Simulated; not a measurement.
The reference is SnSe2 in the CdI2 type structure (space group P-3m1, No. 164; layered, stacked along the Cartesian z axis).

```
SnSe2
1.0
    3.84018     0.00000     0.00000
   -1.92009     3.32569     0.00000
    0.00000     0.00000     6.00656
Sn Se
1 2
Direct
  0.00000   0.00000   0.00000
  0.33333   0.66667   0.26530
  0.66667   0.33333   0.73470
```

Cartesian axes are those of the cell as printed.

All numbers come from PBE-D3(BJ)/PAW, spin-orbit coupling left out.

Strains are applied to the cell and any free atomic positions relax.

One change was made to it. Results:

| quantity | base | after |
|---|---|---|
| energy relative to the base (free energy F) | 0 meV/atom | +3.1 meV/atom |
| smallest direct gap | 0.82 eV | 0.65 eV |

Q: What was done to the base?
(A) uniaxial strain ε_xx = +2.00 %
(B) uniaxial strain ε_xx = −3.00 %
(C) uniaxial strain ε_xx = +0.50 %
(D) uniaxial strain ε_xx = +3.00 %
(E) uniaxial strain ε_xx = +1.50 %

A: A, uniaxial strain ε_xx = +2.00 %. For comparison, the energy relative to the base in the other runs: uniaxial strain ε_xx = +0.50 % gives +0.2 meV/atom; uniaxial strain ε_xx = −3.00 % gives +7.9 meV/atom; uniaxial strain ε_xx = +1.50 % gives +1.8 meV/atom; uniaxial strain ε_xx = +3.00 % gives +6.8 meV/atom.

No phonon test of stability was made.
